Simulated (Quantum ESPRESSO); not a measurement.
Worked example: self-consistent single point of AlN (P3m1, 4 atoms in the cell) in Quantum ESPRESSO.

Level of theory: PBE, PseudoDojo standard norm-conserving (PBE) pseudopotentials (plane waves; Quantum ESPRESSO).

The change in words: 1 x 1 x 1 supercell, one Al atom moved by 0.02 angstrom along z. Reference geometry:
```xyz
4
Lattice="1.5472 -2.6799 0.0000 1.5472 2.6799 0.0000 0.0000 0.0000 4.9551" Properties=species:S:1:pos:R:3 pbc="T T T"
Al     1.5472    -0.8933     2.4775
Al     1.5472     0.8933     0.0000
N      1.5472    -0.8933     4.3704
N      1.5472     0.8933     1.8928
```

Reference input (self-consistent single point, DFT, PBE, plane waves, PseudoDojo standard norm-conserving (PBE) pseudopotentials): ecutwfc = 85 Ry; occupations = smearing; smearing = fd; degauss = 0.0036749 Ry; potentials = {Al: Al.upf, N: N.upf}; K_POINTS = automatic 9 9 5 0 0 0; conv_thr = 1e-08 Ry. This run's input differs from it in these lines:

```diff
@@ -26,3 +26,3 @@
 Al    0.66666667    0.33333333    0.50000000
-Al    0.33333333    0.66666667    0.00000000
+Al    0.33333333    0.66666667    0.00403600
 N     0.66666667    0.33333333    0.88200000
```

Output (repeated stretches shortened):

```
     Self-consistent Calculation

     iteration #  1     ecut=    85.00 Ry     beta= 0.70

---- Real-time Memory Report at c_bands before calling an iterative solver
            90 MiB given to the printing process from OS
            59 MiB allocation reported by mallinfo(arena+hblkhd)
------------------

     total energy              =     -50.67066837 Ry
     estimated scf accuracy    <       1.21183869 Ry

     iteration #  2     ecut=    85.00 Ry     beta= 0.70

---- Real-time Memory Report at c_bands before calling an iterative solver
           101 MiB given to the printing process from OS
   [... lines left out ...]

---- Real-time Memory Report at c_bands before calling an iterative solver
           107 MiB given to the printing process from OS
            77 MiB allocation reported by mallinfo(arena+hblkhd)
------------------

     total energy              =     -51.17500109 Ry
     estimated scf accuracy    <       0.00000009 Ry

     iteration # 11     ecut=    85.00 Ry     beta= 0.70

---- Real-time Memory Report at c_bands before calling an iterative solver
           107 MiB given to the printing process from OS
            77 MiB allocation reported by mallinfo(arena+hblkhd)
------------------
     End of self-consistent calculation

     the Fermi energy is     8.7706 ev

!    total energy              =     -51.17500117 Ry
     estimated scf accuracy    <          5.4E-10 Ry
     smearing contrib. (-TS)   =      -0.00000000 Ry
     internal energy E=F+TS    =     -51.17500117 Ry

     convergence has been achieved in  11 iterations

     Forces acting on atoms (cartesian axes, Ry/au):

     atom    1 type  1   force =     0.00000000    0.00000000    0.00682062
     atom    2 type  1   force =     0.00000000    0.00000000   -0.01762479
     atom    3 type  2   force =     0.00000000    0.00000000    0.00488862
     atom    4 type  2   force =     0.00000000    0.00000000    0.00591554

     Total force =     0.020397     Total SCF correction =     0.000008

          total   stress  (Ry/bohr**3)                   (kbar)     P=       70.59
   0.00045177   0.00000000   0.00000000           66.46        0.00        0.00
   0.00000000   0.00045177   0.00000000            0.00       66.46        0.00
   0.00000000   0.00000000   0.00053599            0.00        0.00       78.85

   JOB DONE.
```

The run converged in 11 iterations. Against the reference run the free energy rises by 1.1 meV/atom, the pressure stays near 7.06 GPa while the zz stress (positive for compression) goes from 6.72 to 7.88 GPa, the largest force goes from 0.004 to 0.453 eV/Å and the gap on the mesh goes from 4.345 to 4.372 eV.

The starting cell has typed, rounded lattice constants, without a prior relaxation at this level. Its lattice was rescaled by up to half a per cent. For this run, on top of that: 1 x 1 x 1 supercell, one Al atom moved by 0.02 angstrom along z. With a pressure of about 7 GPa the cell is away from its equilibrium volume at this level.
